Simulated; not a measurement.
Start of a relaxation of Si/Si0.75Ge0.25 zinc blende (001) superlattice on Si (the alloy is one fixed pattern in a 16-atom cell, repeated, and so ordered):

```yaml
crystal:
  lattice:
    - [7.73808, 0.00000, 0.00000]
    - [0.00000, 7.73808, 0.00000]
    - [0.00000, 0.00000, 33.17367]
  atoms:
    - { symbol: Si, position: [0.00000, 0.00000, 0.00000] }
    - { symbol: Si, position: [0.00000, 0.50000, 0.00000] }
    - { symbol: Si, position: [0.50000, 0.00000, 0.00000] }
    - { symbol: Si, position: [0.50000, 0.50000, 0.00000] }
    - { symbol: Si, position: [0.25000, 0.00000, 0.04120] }
    - { symbol: Si, position: [0.25000, 0.50000, 0.04120] }
    - { symbol: Si, position: [0.75000, 0.00000, 0.04120] }
    - { symbol: Si, position: [0.75000, 0.50000, 0.04120] }
    - { symbol: Si, position: [0.25000, 0.25000, 0.08241] }
    - { symbol: Si, position: [0.25000, 0.75000, 0.08241] }
    - { symbol: Si, position: [0.75000, 0.25000, 0.08241] }
    - { symbol: Si, position: [0.75000, 0.75000, 0.08241] }
    - { symbol: Si, position: [0.00000, 0.25000, 0.12361] }
    - { symbol: Si, position: [0.00000, 0.75000, 0.12361] }
    - { symbol: Si, position: [0.50000, 0.25000, 0.12361] }
    - { symbol: Si, position: [0.50000, 0.75000, 0.12361] }
    - { symbol: Si, position: [0.00000, 0.00000, 0.16481] }
    - { symbol: Si, position: [0.00000, 0.50000, 0.16481] }
    - { symbol: Si, position: [0.50000, 0.00000, 0.16481] }
    - { symbol: Si, position: [0.50000, 0.50000, 0.16481] }
    - { symbol: Si, position: [0.25000, 0.00000, 0.20601] }
    - { symbol: Si, position: [0.25000, 0.50000, 0.20601] }
    - { symbol: Si, position: [0.75000, 0.00000, 0.20601] }
    - { symbol: Si, position: [0.75000, 0.50000, 0.20601] }
    - { symbol: Si, position: [0.25000, 0.25000, 0.24722] }
    - { symbol: Si, position: [0.25000, 0.75000, 0.24722] }
    - { symbol: Si, position: [0.75000, 0.25000, 0.24722] }
    - { symbol: Si, position: [0.75000, 0.75000, 0.24722] }
    - { symbol: Si, position: [0.00000, 0.25000, 0.28842] }
    - { symbol: Si, position: [0.00000, 0.75000, 0.28842] }
    - { symbol: Si, position: [0.50000, 0.25000, 0.28842] }
    - { symbol: Si, position: [0.50000, 0.75000, 0.28842] }
    - { symbol: Si, position: [0.00000, 0.00000, 0.32962] }
    - { symbol: Si, position: [0.00000, 0.50000, 0.32962] }
    - { symbol: Si, position: [0.50000, 0.00000, 0.32962] }
    - { symbol: Si, position: [0.50000, 0.50000, 0.32962] }
    - { symbol: Si, position: [0.25000, 0.00000, 0.37082] }
    - { symbol: Si, position: [0.25000, 0.50000, 0.37082] }
    - { symbol: Si, position: [0.75000, 0.00000, 0.37082] }
    - { symbol: Si, position: [0.75000, 0.50000, 0.37082] }
    - { symbol: Si, position: [0.25000, 0.25000, 0.41202] }
    - { symbol: Si, position: [0.25000, 0.75000, 0.41202] }
    - { symbol: Si, position: [0.75000, 0.25000, 0.41202] }
    - { symbol: Si, position: [0.75000, 0.75000, 0.41202] }
    - { symbol: Si, position: [0.00000, 0.25000, 0.45323] }
    - { symbol: Si, position: [0.00000, 0.75000, 0.45323] }
    - { symbol: Si, position: [0.50000, 0.25000, 0.45323] }
    - { symbol: Si, position: [0.50000, 0.75000, 0.45323] }
    - { symbol: Si, position: [0.00000, 0.00000, 0.49443] }
    - { symbol: Ge, position: [0.00000, 0.50000, 0.49443] }
    - { symbol: Si, position: [0.50000, 0.00000, 0.49443] }
    - { symbol: Si, position: [0.50000, 0.50000, 0.49443] }
    - { symbol: Si, position: [0.25000, 0.00000, 0.53656] }
    - { symbol: Si, position: [0.25000, 0.50000, 0.53656] }
    - { symbol: Ge, position: [0.75000, 0.00000, 0.53656] }
    - { symbol: Si, position: [0.75000, 0.50000, 0.53656] }
    - { symbol: Si, position: [0.25000, 0.25000, 0.57869] }
    - { symbol: Si, position: [0.25000, 0.75000, 0.57869] }
    - { symbol: Si, position: [0.75000, 0.25000, 0.57869] }
    - { symbol: Si, position: [0.75000, 0.75000, 0.57869] }
    - { symbol: Si, position: [0.00000, 0.25000, 0.62082] }
    - { symbol: Ge, position: [0.00000, 0.75000, 0.62082] }
    - { symbol: Ge, position: [0.50000, 0.25000, 0.62082] }
    - { symbol: Si, position: [0.50000, 0.75000, 0.62082] }
    - { symbol: Si, position: [0.00000, 0.00000, 0.66295] }
    - { symbol: Ge, position: [0.00000, 0.50000, 0.66295] }
    - { symbol: Si, position: [0.50000, 0.00000, 0.66295] }
    - { symbol: Si, position: [0.50000, 0.50000, 0.66295] }
    - { symbol: Si, position: [0.25000, 0.00000, 0.70508] }
    - { symbol: Si, position: [0.25000, 0.50000, 0.70508] }
    - { symbol: Ge, position: [0.75000, 0.00000, 0.70508] }
    - { symbol: Si, position: [0.75000, 0.50000, 0.70508] }
    - { symbol: Si, position: [0.25000, 0.25000, 0.74721] }
    - { symbol: Si, position: [0.25000, 0.75000, 0.74721] }
    - { symbol: Si, position: [0.75000, 0.25000, 0.74721] }
    - { symbol: Si, position: [0.75000, 0.75000, 0.74721] }
    - { symbol: Si, position: [0.00000, 0.25000, 0.78935] }
    - { symbol: Ge, position: [0.00000, 0.75000, 0.78935] }
    - { symbol: Ge, position: [0.50000, 0.25000, 0.78935] }
    - { symbol: Si, position: [0.50000, 0.75000, 0.78935] }
    - { symbol: Si, position: [0.00000, 0.00000, 0.83148] }
    - { symbol: Ge, position: [0.00000, 0.50000, 0.83148] }
    - { symbol: Si, position: [0.50000, 0.00000, 0.83148] }
    - { symbol: Si, position: [0.50000, 0.50000, 0.83148] }
    - { symbol: Si, position: [0.25000, 0.00000, 0.87361] }
    - { symbol: Si, position: [0.25000, 0.50000, 0.87361] }
    - { symbol: Ge, position: [0.75000, 0.00000, 0.87361] }
    - { symbol: Si, position: [0.75000, 0.50000, 0.87361] }
    - { symbol: Si, position: [0.25000, 0.25000, 0.91574] }
    - { symbol: Si, position: [0.25000, 0.75000, 0.91574] }
    - { symbol: Si, position: [0.75000, 0.25000, 0.91574] }
    - { symbol: Si, position: [0.75000, 0.75000, 0.91574] }
    - { symbol: Si, position: [0.00000, 0.25000, 0.95787] }
    - { symbol: Ge, position: [0.00000, 0.75000, 0.95787] }
    - { symbol: Ge, position: [0.50000, 0.25000, 0.95787] }
    - { symbol: Si, position: [0.50000, 0.75000, 0.95787] }
```

All values below come from PBE (plane waves to 420 eV, PAW). No spin–orbit coupling. Its k-point mesh 4×4×1, Fermi–Dirac width 0.01 eV.

Held fixed: cell quantities a, b, angles; free forces relaxed under 0.025 eV/Å.

**Question.** What does it relax into, and how much energy is released?

**Answer.** The energy falls by 0.309 eV, and the end has space group P1.

```yaml
crystal:
  lattice:
    - [7.73808, 0.00000, 0.00000]
    - [0.00000, 7.73808, 0.00000]
    - [0.00000, 0.00000, 33.13281]
  atoms:
    - { symbol: Si, position: [0.99997, 0.00372, 0.99944] }
    - { symbol: Si, position: [0.00068, 0.49641, 0.99966] }
    - { symbol: Si, position: [0.49998, 0.99640, 0.99974] }
    - { symbol: Si, position: [0.49927, 0.50371, 0.99972] }
    - { symbol: Si, position: [0.24977, 0.00004, 0.04077] }
    - { symbol: Si, position: [0.24988, 0.50004, 0.04097] }
    - { symbol: Si, position: [0.75019, 0.00004, 0.04074] }
    - { symbol: Si, position: [0.75007, 0.50004, 0.04071] }
    - { symbol: Si, position: [0.25059, 0.24989, 0.08211] }
    - { symbol: Si, position: [0.24916, 0.75019, 0.08212] }
    - { symbol: Si, position: [0.74939, 0.24999, 0.08203] }
    - { symbol: Si, position: [0.75081, 0.75008, 0.08203] }
    - { symbol: Si, position: [0.99994, 0.24999, 0.12324] }
    - { symbol: Si, position: [0.99994, 0.75005, 0.12346] }
    - { symbol: Si, position: [0.50004, 0.24993, 0.12343] }
    - { symbol: Si, position: [0.50004, 0.75010, 0.12321] }
    - { symbol: Si, position: [0.99992, 0.00012, 0.16461] }
    - { symbol: Si, position: [0.99997, 0.49992, 0.16458] }
    - { symbol: Si, position: [0.50007, 0.99992, 0.16461] }
    - { symbol: Si, position: [0.50002, 0.50011, 0.16457] }
    - { symbol: Si, position: [0.24998, 0.00000, 0.20587] }
    - { symbol: Si, position: [0.24993, 0.50000, 0.20584] }
    - { symbol: Si, position: [0.75002, 0.00000, 0.20587] }
    - { symbol: Si, position: [0.75007, 0.50000, 0.20583] }
    - { symbol: Si, position: [0.25001, 0.25008, 0.24712] }
    - { symbol: Si, position: [0.24991, 0.74991, 0.24712] }
    - { symbol: Si, position: [0.75001, 0.25003, 0.24709] }
    - { symbol: Si, position: [0.75011, 0.74996, 0.24709] }
    - { symbol: Si, position: [0.99990, 0.25003, 0.28841] }
    - { symbol: Si, position: [0.99990, 0.74993, 0.28841] }
    - { symbol: Si, position: [0.50012, 0.25014, 0.28833] }
    - { symbol: Si, position: [0.50012, 0.74983, 0.28833] }
    - { symbol: Si, position: [0.99992, 0.99993, 0.32970] }
    - { symbol: Si, position: [0.99982, 0.50003, 0.32969] }
    - { symbol: Si, position: [0.50012, 0.00004, 0.32946] }
    - { symbol: Si, position: [0.50022, 0.49993, 0.32966] }
    - { symbol: Si, position: [0.25071, 0.99996, 0.37080] }
    - { symbol: Si, position: [0.25000, 0.49996, 0.37080] }
    - { symbol: Si, position: [0.74934, 0.99996, 0.37086] }
    - { symbol: Si, position: [0.75004, 0.49996, 0.37109] }
    - { symbol: Si, position: [0.25056, 0.25014, 0.41203] }
    - { symbol: Si, position: [0.25078, 0.74978, 0.41202] }
    - { symbol: Si, position: [0.74951, 0.24942, 0.41228] }
    - { symbol: Si, position: [0.74930, 0.75049, 0.41228] }
    - { symbol: Si, position: [0.00056, 0.24706, 0.45315] }
    - { symbol: Si, position: [0.00056, 0.75283, 0.45292] }
    - { symbol: Si, position: [0.49951, 0.25066, 0.45360] }
    - { symbol: Si, position: [0.49951, 0.74919, 0.45383] }
    - { symbol: Si, position: [0.00361, 0.99922, 0.49469] }
    - { symbol: Ge, position: [0.99987, 0.50065, 0.49549] }
    - { symbol: Si, position: [0.49649, 0.00064, 0.49446] }
    - { symbol: Si, position: [0.50012, 0.49918, 0.49548] }
    - { symbol: Si, position: [0.25087, 0.99991, 0.53668] }
    - { symbol: Si, position: [0.25371, 0.49987, 0.53750] }
    - { symbol: Ge, position: [0.74927, 0.99991, 0.53679] }
    - { symbol: Si, position: [0.74631, 0.49987, 0.53783] }
    - { symbol: Si, position: [0.24769, 0.24950, 0.57825] }
    - { symbol: Si, position: [0.25508, 0.75029, 0.57825] }
    - { symbol: Si, position: [0.75242, 0.25234, 0.57929] }
    - { symbol: Si, position: [0.74496, 0.74745, 0.57929] }
    - { symbol: Si, position: [0.00129, 0.24759, 0.62046] }
    - { symbol: Ge, position: [0.00124, 0.75241, 0.62018] }
    - { symbol: Ge, position: [0.49877, 0.25068, 0.62122] }
    - { symbol: Si, position: [0.49873, 0.74924, 0.62145] }
    - { symbol: Si, position: [0.00368, 0.00282, 0.66285] }
    - { symbol: Ge, position: [0.00053, 0.49690, 0.66395] }
    - { symbol: Si, position: [0.49638, 0.99712, 0.66291] }
    - { symbol: Si, position: [0.49936, 0.50279, 0.66397] }
    - { symbol: Si, position: [0.25069, 0.99999, 0.70493] }
    - { symbol: Si, position: [0.25371, 0.50001, 0.70599] }
    - { symbol: Ge, position: [0.74942, 0.99998, 0.70499] }
    - { symbol: Si, position: [0.74623, 0.50001, 0.70607] }
    - { symbol: Si, position: [0.24830, 0.24936, 0.74659] }
    - { symbol: Si, position: [0.25433, 0.75065, 0.74659] }
    - { symbol: Si, position: [0.75174, 0.25235, 0.74757] }
    - { symbol: Si, position: [0.74562, 0.74767, 0.74758] }
    - { symbol: Si, position: [0.00130, 0.24763, 0.78862] }
    - { symbol: Ge, position: [0.00124, 0.75260, 0.78858] }
    - { symbol: Ge, position: [0.49870, 0.25052, 0.78969] }
    - { symbol: Si, position: [0.49864, 0.74962, 0.78968] }
    - { symbol: Si, position: [0.00366, 0.00311, 0.83108] }
    - { symbol: Ge, position: [0.00070, 0.49682, 0.83218] }
    - { symbol: Si, position: [0.49633, 0.99704, 0.83142] }
    - { symbol: Si, position: [0.49914, 0.50308, 0.83223] }
    - { symbol: Si, position: [0.24988, 0.00010, 0.87333] }
    - { symbol: Si, position: [0.25359, 0.50012, 0.87437] }
    - { symbol: Ge, position: [0.75013, 0.00009, 0.87334] }
    - { symbol: Si, position: [0.74630, 0.50013, 0.87415] }
    - { symbol: Si, position: [0.24767, 0.24936, 0.91503] }
    - { symbol: Si, position: [0.25336, 0.75087, 0.91503] }
    - { symbol: Si, position: [0.75229, 0.25301, 0.91572] }
    - { symbol: Si, position: [0.74654, 0.74722, 0.91573] }
    - { symbol: Si, position: [0.00064, 0.25062, 0.95724] }
    - { symbol: Ge, position: [0.00062, 0.74954, 0.95747] }
    - { symbol: Ge, position: [0.49931, 0.24988, 0.95773] }
    - { symbol: Si, position: [0.49929, 0.75027, 0.95751] }
```
